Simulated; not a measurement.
Starting geometry of a relaxation of a model of amorphous Ta₂₈B₈N₁₄, as a machine-learned potential (CHGNet) left it. It is a model cell: composition and starting density were chosen by hand, and all elements were melted together. Formal charges leave 122 electrons over.

```xyz
50
Lattice="8.6157 0.0000 0.0000 0.0000 8.6157 0.0000 0.0000 0.0000 8.6157" Properties=species:S:1:pos:R:3 pbc="T T T"
Ta     0.1477     2.1820     0.4749
Ta     2.2520     6.1352     4.4126
Ta     6.4064     4.4305     0.0565
Ta     4.0516     0.7812     3.2188
Ta     6.6862     0.2810     4.2875
Ta     2.7711     6.4044     7.3280
Ta     4.2185     8.5483     6.0264
Ta     0.6334     4.7640     1.8663
Ta     0.0290     6.2220     8.3362
Ta     7.7618     6.1209     3.6878
Ta     2.7962     3.3491     4.1477
Ta     7.6672     8.3133     1.7201
Ta     1.9153     8.0749     1.2154
Ta     8.3558     7.4477     6.0626
Ta     3.5272     4.6326     1.3233
Ta     8.2847     2.5553     3.4003
Ta     5.2001     5.7739     5.5008
Ta     1.7460     3.8562     7.1378
Ta     5.0713     6.7341     2.4947
Ta     5.7839     7.2512     8.2354
Ta     7.7134     4.2036     5.9606
Ta     5.8633     1.8919     1.2581
Ta     3.2226     1.9301     0.3828
Ta     1.2756     0.2899     4.0504
Ta     5.6675     3.7968     3.4116
Ta     6.9845     1.1813     7.1684
Ta     1.6025     0.8421     6.8665
Ta     4.6447     2.8474     6.4114
B      0.7419     4.4516     4.2290
B      4.4213     8.5813     1.0770
B      3.4806     8.3770     8.1768
B      4.9377     0.7907     8.0153
B      8.3569     1.5798     5.4739
B      7.0821     6.1388     1.4451
B      6.6054     2.4020     5.0972
B      0.0320     8.5340     8.2668
N      0.1661     2.4610     6.8316
N      3.0951     1.4837     5.0719
N      3.9826     5.1554     3.4608
N      2.7426     7.6602     3.0703
N      5.0458     7.6265     4.3779
N      0.6860     1.0424     2.1983
N      3.3689     4.6813     6.0484
N      7.3431     3.3766     1.6980
N      1.9613     7.6778     5.7809
N      1.8013     3.4396     0.6692
N      3.9543     2.7189     2.4092
N      4.6240     3.4548     8.5062
N      6.8789     5.8673     6.9761
N      1.9631     6.0328     0.7442
```

Method: PBE, scalar-relativistic without spin-orbit coupling (plane waves to 420 eV, PAW). Sampling: one k-point at (1/4, 1/4, 1/4); Fermi-Dirac width 0.1 eV; no spin polarisation. The cell may change its volume and shape.

Neighbours within Ta-Ta 3.12 Å, Ta-B 2.49 Å, Ta-N 2.74 Å, B-B 1.97 Å, B-N 1.86 Å, N-N 1.70 Å count as bonded. Two cations that share two anions don't count as bonded, nor two that share one unless they lie closer than Ta-Ta 3.04 Å, Ta-B 2.42 Å, B-B 1.80 Å.

**Question.** What does the relaxation do?

**Answer.** The energy falls by 57 meV/atom in 35 steps, and the largest force component goes from 1.01 to 0.019 eV/Å. The calculation finished and met its thresholds. The volume changes by +0.5 %, to 643.0 Å³ (the energy change holds a step of up to some meV/atom where a fresh plane-wave basis is taken at the new cell). Stress components of up to 0.0 GPa stay. Mean coordination at one set of cut-offs (metal atoms count anions alone where O, N, F or Cl are present): Ta 2.75 to 2.68, B 6.00 to 6.25, N 5.57 to 5.43.

**Question.** Which 12 atoms move most, and how (Å, apart from the cell's own change and a common shift)?

**Answer.** 
```tsv
atom	dx	dy	dz
N38	0.10	0.57	0.45
Ta28	0.29	0.37	-0.34
Ta7	0.26	0.46	0.22
N48	-0.32	0.16	-0.43
Ta22	0.15	-0.38	0.38
Ta24	-0.33	-0.37	-0.04
Ta18	0.43	-0.20	-0.08
Ta20	-0.32	-0.23	0.20
N41	-0.29	0.28	0.15
B32	0.16	-0.14	0.37
Ta17	0.14	0.36	0.12
N43	0.09	0.32	-0.19
```
